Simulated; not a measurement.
# Point defect Cd on the In site in zinc-blende InAs

Level of theory: PBE, PAW (plane waves to 420 eV). Set-up: 64-site cell; 2×2×2 shifted k-points; start: the In site; no spin–orbit coupling; the functional closes the host's gap; finite-size errors of tenths of an eV.

Neighbours after relaxation, in Å: of the Cd atom: As 2.66, As 2.66, As 2.66, As 2.66.

Formation energies E_f are those of the neutral cell. Chemical conditions: As-rich (Δμ(In) = -0.48 eV, Δμ(Cd) = -0.27 eV, bounded by CdAs2 (I4_122); only phases computed here count, gases as isolated molecules at 0 K). Reference phases: Cd: hcp Cd, In: tetragonal indium.

```tsv
charge	moment (μB)	largest move off a lattice site (Å)	E_f, As-rich (eV)
0†	quenched	0.03	0.56
```

† Not settled in this cell, so no level is given: charge 0: a level filled in part.

Starting moments that weren't kept: charge 0 began with 1 μB and ended with 0.0.
